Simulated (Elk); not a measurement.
**Short convergence ladders for LiI (I4mm, 2 atoms in the cell)**

```xyz
2
Lattice="0.0000 3.0250 3.0250 3.0250 0.0000 3.0250 3.0250 3.0250 0.0000" Properties=species:S:1:pos:R:3 pbc="T T T"
Li     0.0000     0.0000     0.0500
I      3.0250     3.0250     3.0250
```

Base method: PBE, all-electron FP-LAPW, Elk's shipped species files, APW+lo basis with extra local orbitals (Elk).

Base settings: xctype = 20; rgkmax = 8; swidth = 0.00183747 Ha; ngridk = 3 3 3; gmaxvr = 14 1/bohr; nxlo = 2; lorbcnd = true; lmaxi = 3; maxscl = 100.

Core times come from one kind of shared machine, to one figure; runs under 30 s give none.

**The k-point mesh**

The second cell is the first with its lattice scaled by 0.98.

Only quantities that move along the ladder and can be compared are tabulated.

| ngridk | free energy less the last step's (meV/atom) | energy of the compressed cell less the first (meV/atom) | core time / last (rough) |
|---|---|---|---|
| 2 2 2 | 361.25 | 61.74 | – |
| 3 3 3 | 46.90 | 19.29 | – |
| 4 4 4 | 7.54 | 12.68 | 0.2 |
| 5 5 5 | 1.37 | 10.99 | 0.3 |
| 6 6 6 | 0.26 | 10.63 | 0.5 |
| 7 7 7 | 0.04 | 10.53 | 0.5 |
| 8 8 8 | 0.02 | 10.49 | 0.5 |
| 9 9 9 | 0.00 | 10.50 | 1 |
| 10 10 10 | 0.00 | 10.49 | 1 |

Coarsest ngridk that holds the energy of the compressed cell less the first within 1 meV/atom of the last step, with all finer ones: 5 5 5, at about 0.3 of the last step's time; the step before is off by 2.2 meV/atom.

Coarsest ngridk that holds the free energy within 0.5 meV/atom of the last step, with all finer ones: 6 6 6; the step before is off by 1.4 meV/atom.

The energy difference between the two cells stays within 1 meV/atom of the last step's from 5 5 5 on, the total only from 6 6 6 on: much of the error is common to both cells and cancels.

**The width of Fermi-Dirac smearing**

The mesh stays at the base's, so the ladder's end is converged at best in this setting alone.

Only quantities that move along the ladder and can be compared are tabulated; the gap is left out on so coarse a mesh.

| swidth | free energy less the last step's (meV/atom) |
|---|---|
| 0.0367493 Ha | -199.30 |
| 0.0183747 Ha | -6.59 |
| 0.00734986 Ha | 0.00 |
| 0.00367493 Ha | 0.00 |
| 0.000734986 Ha | 0.00 |

Widest swidth that holds the free energy within 1 meV/atom of the last step, with all finer ones: 0.00734986 Ha; the step before is off by 6.6 meV/atom.

On the base run: the starting cell has typed, rounded lattice constants, without a prior relaxation at this level. Its lattice was rescaled by up to half a per cent. One atom was moved a little off its site on purpose. Values depend on the basis (sphere radii, cutoffs, local orbitals), which need not be converged.
